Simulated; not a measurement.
Take CdGeAs₂ in the chalcopyrite structure (space group I-42d, No. 122; a = 5.942 Å, c = 11.312 Å) as the base. Axes: x, y, z lie along a, b, c of the conventional cell.

The values are results of PBEsol (plane waves to 420 eV, PAW, spin-orbit coupling left out), not measurements.

The change: the cell is scaled by 0.9850 in all directions, atoms relaxed at fixed cell.

Task: Predict the stress tensor and what it implies for the stiffness.

Result: Stress of the strained cell less that of the base (GPa, compression positive):
```
   3.11    0.00    0.00
   0.00    3.11    0.00
   0.00    0.00    2.97
```

Then B = −ΔP/(ΔV/V₀) with ΔV/V₀ = -0.0443 gives secant stiffness values (nonlinear terms included at this strain): B (at held cell shape, above the free-shape value) ≈ 69 GPa.

As a check, the harmonic strain energy −½ V₀ Δσ:ε is 11 meV/atom; the computed energy rise is 10 meV/atom.

Whether these cells are dynamically stable was not tested.

The program is a quantum-chemistry and plane-wave code.
